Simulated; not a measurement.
# BN with two functionals, uniaxial strain ε_yy = +5.26 %

The parent structure is BN in the zinc blende structure (space group F-43m, No. 216; a = 3.624 Å). Axes: x, y, z lie along the cube axes.

(Cell as relaxed with PBE.)

Levels (PAW, earlier PAW set): PBE (420 eV, no SOC); PBEsol (420 eV, without spin-orbit coupling).

Each level relaxes its own structure.

```json
[
 {"base": "volume per atom", "PBE": "5.95 Å³", "PBEsol": "5.86 Å³"},
 {"base": "lattice parameter a", "PBE": "3.624 Å", "PBEsol": "3.605 Å"},
 {"base": "band gap", "PBE": "4.46 eV", "PBEsol": "4.29 eV"}
]
```

The change: the cell is stretched by 5.26 % along y with no lateral relaxation, atoms relaxed at fixed cell.

```json
[
 {"quantity": "smallest direct gap", "PBE": "8.24 eV", "PBEsol": "8.26 eV"},
 {"quantity": "pressure (mean of the normal stresses, compression positive)", "PBE": "-17.29 GPa", "PBEsol": "-17.96 GPa"},
 {"quantity": "valley order (the lowest conduction-band minima on the path, energy above the VBM, named in the base's zone)", "PBE": "X along [001] 3.96 eV; X along [010] 4.80 eV", "PBEsol": "X along [001] 3.79 eV; X along [010] 4.65 eV"}
]
```

PBE's smallest direct gap lies 0.02 eV below PBEsol's; PBE's pressure lies 0.676 GPa above PBEsol's; both order the valleys alike. Neither level is exact; PBEsol is the comparison here, not a measurement.

Whether these cells are dynamically stable was not tested.
